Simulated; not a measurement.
Cell of (ZnSe)7/(ZnTe)11 zinc blende (111) superlattice on ZnTe, relaxed at this level with a, b, angles of the cell held:

```
CELL_PARAMETERS angstrom
      4.36992     0.00000     0.00000
     -2.18496     3.78446     0.00000
      0.00000     0.00000    61.41114
ATOMIC_POSITIONS crystal
  Zn 0.00000 0.00000 0.99832
  Se 0.00000 0.00000 0.03873
  Zn 0.33333 0.66667 0.05004
  Se 0.33333 0.66667 0.09045
  Zn 0.66667 0.33333 0.10168
  Se 0.66667 0.33333 0.14209
  Zn 0.00000 0.00000 0.15330
  Se 0.00000 0.00000 0.19372
  Zn 0.33333 0.66667 0.20492
  Se 0.33333 0.66667 0.24535
  Zn 0.66667 0.33333 0.25655
  Se 0.66667 0.33333 0.29698
  Zn 0.00000 0.00000 0.30814
  Se 0.00000 0.00000 0.34860
  Zn 0.33333 0.66667 0.35976
  Te 0.33333 0.66667 0.40330
  Zn 0.66667 0.33333 0.41779
  Te 0.66667 0.33333 0.46124
  Zn 0.00000 0.00000 0.47581
  Te 0.00000 0.00000 0.51926
  Zn 0.33333 0.66667 0.53386
  Te 0.33333 0.66667 0.57730
  Zn 0.66667 0.33333 0.59191
  Te 0.66667 0.33333 0.63535
  Zn 0.00000 0.00000 0.64997
  Te 0.00000 0.00000 0.69341
  Zn 0.33333 0.66667 0.70803
  Te 0.33333 0.66667 0.75148
  Zn 0.66667 0.33333 0.76610
  Te 0.66667 0.33333 0.80954
  Zn 0.00000 0.00000 0.82417
  Te 0.00000 0.00000 0.86761
  Zn 0.33333 0.66667 0.88223
  Te 0.33333 0.66667 0.92567
  Zn 0.66667 0.33333 0.94028
  Te 0.66667 0.33333 0.98371
```

Level of theory: PBE (plane waves to 420 eV, PAW). No spin–orbit coupling. Its k-point mesh 6×6×1, Fermi–Dirac width 0.01 eV.

Problem. Give the plane-averaged electrostatic potential energy of an electron along the normal (the smooth PAW potential), about its mean over the cell.

Solution. 
```csv
z (Å),V (eV)
0.000,-3.59
0.711,3.06
1.422,3.75
2.132,-0.76
2.701,-4.76
3.412,-1.49
4.123,4.24
4.833,1.89
5.544,-2.56
6.255,-4.79
6.823,0.82
7.534,4.35
8.245,0.22
8.956,-4.41
9.667,-2.57
10.377,3.81
10.946,3.52
11.657,-1.04
12.368,-5.52
13.078,-0.19
13.789,4.21
14.500,0.55
15.211,-4.00
15.779,-4.95
16.490,2.05
17.201,3.76
17.912,-0.77
18.622,-5.48
19.333,-1.20
19.902,3.61
20.613,2.07
21.323,-2.43
22.034,-5.60
22.745,1.12
23.456,3.94
24.024,0.52
24.735,1.30
25.446,-5.93
26.157,-0.37
26.867,3.99
27.578,0.57
28.289,1.37
28.858,-5.16
29.568,-1.78
30.279,3.82
30.990,1.78
31.701,1.35
32.411,-5.02
32.980,-3.16
33.691,3.27
34.402,3.05
35.112,0.71
35.823,-3.18
36.534,-3.21
37.245,3.25
37.813,3.83
38.524,0.20
39.235,-0.92
39.946,-4.60
40.656,2.12
41.367,3.92
41.936,0.31
42.647,0.97
43.357,-5.55
44.068,0.73
44.779,4.23
45.490,0.40
46.058,1.74
46.769,-5.44
47.480,-0.71
48.191,4.23
48.901,1.34
49.612,1.79
50.323,-5.33
50.892,-2.10
51.602,3.93
52.313,2.70
53.024,1.39
53.735,-3.97
54.446,-2.15
55.014,3.13
55.725,3.80
56.436,0.74
57.146,-1.84
57.857,-3.55
58.568,3.11
59.137,4.36
59.847,0.50
60.558,0.38
61.269,-4.80
```
